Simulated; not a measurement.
# Element substitutions in InAs

The parent structure is InAs in the zinc blende structure (space group F-43m, No. 216).

```cif
data_As4In4
_chemical_formula_sum 'As4 In4'
_space_group_name_H-M_alt 'F-43m'
_space_group_IT_number 216
_space_group_name_Hall 'F -4 2 3'
_cell_length_a 6.18632
_cell_length_b 6.18632
_cell_length_c 6.18632
_cell_angle_alpha 90.000
_cell_angle_beta 90.000
_cell_angle_gamma 90.000
loop_
_atom_site_label
_atom_site_type_symbol
_atom_site_symmetry_multiplicity
_atom_site_Wyckoff_symbol
_atom_site_fract_x
_atom_site_fract_y
_atom_site_fract_z
_atom_site_occupancy
As1 As 4 c 0.25000 0.25000 0.25000 1
In1 In 4 a 0.00000 0.00000 0.00000 1
```
(The calculation used a cell of 2 atoms; values per cell refer to that cell.)

Each row replaces one element on all its sites; cell and atoms are relaxed.

Calculations: PBE (plane waves to 420 eV, PAW, no spin-orbit coupling).

For the base:

```
Item                   Value
-------------------  -------
Lattice parameter a  6.186 Å
```

**Question.** The aim is a lattice parameter a between 4.699 Å and 5.031 Å. Which of these changes reaches it?
A) As → Ru
B) In → B
C) In → Ru

**Answer.** B, In → B. It gives 4.809 Å; As → Ru gives 6.015 Å; In → Ru gives 5.471 Å. Changes not listed may reach it too

No phonon test of stability was made. As relaxed here, InRu and RuAs are hypothetical phases, not in the database extracts checked. All final runs are without spin polarisation. An odd electron count without spin: InRu and RuAs.

The program is a quantum-chemistry and plane-wave code.
